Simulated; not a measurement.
The reference is TlCl in the CsCl type structure (space group Pm-3m, No. 221).

```
TlCl
1.0
    3.76921     0.00000     0.00000
    0.00000     3.76921     0.00000
    0.00000     0.00000     3.76921
Tl Cl
1 1
Direct
  0.00000   0.00000   0.00000
  0.50000   0.50000   0.50000
```

Cartesian axes are those of the cell as printed.

All numbers come from Kohn–Sham DFT with the PBEsol functional, run with PAW and 420 eV plane waves, no spin-orbit coupling.

For the base:

| Item | Result |
|---|---|
| Pressure | -0.01 GPa |
| Hole mass | 0.21 mₑ along k, 0.54 mₑ across (at X) |

The change: a pure shear with ε_xy = ε_yx = 0.0114, atoms relaxed at fixed cell.

Q: What happens to the pressure?

A: The pressure (mean of the normal stresses, compression positive) hardly moves (from -0.01 GPa in the base to 0.02 GPa).

Q: How does this affect the energy relative to the base?

A: The energy grows by 0.5 meV/atom.

Q: Estimate the effect on the hole mass.

A: The hole mass becomes 0.21 mₑ along k, 0.55 mₑ across (at X) (base: 0.21 mₑ along k, 0.54 mₑ across (at X)).

Spin-orbit coupling, missing from the scalar runs, can matter with Tl. The levels and masses belong to the bands next to the band gap. The changed cell carries an imposed strain. Masses are band curvatures over ±0.01 Å⁻¹ around the edge. Along k means along the line from Γ to the band edge. Whether these cells are dynamically stable was not tested.
